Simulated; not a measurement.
Method: PBE (plane waves to 420 eV, PAW).

Planar average of the electrostatic potential across the slab, in eV from the Fermi level, for a constructed model of the (110) surface of bcc Fe, ferromagnetic, a pseudomorphic layer of V in the host's stacking (bottom of the slab: a bare face, its two planes held):

(z (Å), V (eV)): (3.77, 4.80); (4.06, 4.79); (4.35, 4.79); (4.64, 4.79); (4.93, 4.78); (5.22, 4.77); (5.51, 4.73); (5.80, 4.66); (6.09, 4.53); (6.38, 4.24); (6.67, 3.66); (6.96, 2.48); (7.25, 0.01); (7.54, -6.24); (7.83, -14.03); (8.12, -18.07); (8.41, -16.55); (8.70, -10.10); (8.99, -2.98); (9.28, -1.59); (9.57, -7.07); (9.86, -14.57); (10.15, -18.20); (10.44, -16.13); (10.73, -9.30); (11.02, -2.44); (11.31, -1.65); (11.60, -7.53); (11.89, -14.93); (12.18, -18.21); (12.47, -15.77); (12.76, -8.74); (13.05, -2.19); (13.34, -2.01); (13.63, -8.37); (13.92, -15.52); (14.21, -18.23); (14.50, -15.20); (14.79, -7.90); (15.08, -1.78); (15.37, -2.24); (15.66, -8.91); (15.95, -15.90); (16.24, -18.25); (16.53, -14.88); (16.82, -7.46); (17.11, -1.68); (17.40, -2.56); (17.69, -9.44); (17.98, -16.24); (18.27, -18.25); (18.56, -14.56); (18.85, -7.15); (19.14, -2.04); (19.43, -3.93); (19.72, -10.27); (20.01, -14.18); (20.30, -14.99); (20.59, -13.75); (20.88, -9.04); (21.17, -2.26); (21.46, 1.29); (21.75, 3.06); (22.04, 4.01); (22.33, 4.51); (22.62, 4.77); (22.91, 4.90); (23.20, 4.97); (23.49, 5.00); (23.78, 5.02); (24.07, 5.03); (24.36, 5.03); (24.65, 5.03)

Slab: 7 atoms, 12.6 Å thick at the start; k 16x16x1, smearing 0.1 eV, dipole-corrected; 2 atoms held, the rest relaxed; symmetry of the start imposed; spin-polarised, ending with about 13.3 μB a cell; orders that need a larger cell were not tried, no spin-orbit, no U. It is one candidate, not shown to be the stable structure of the face.

The vacuum level lies 5.03 eV above the Fermi level over the top face and 4.80 eV above it under the bottom face.
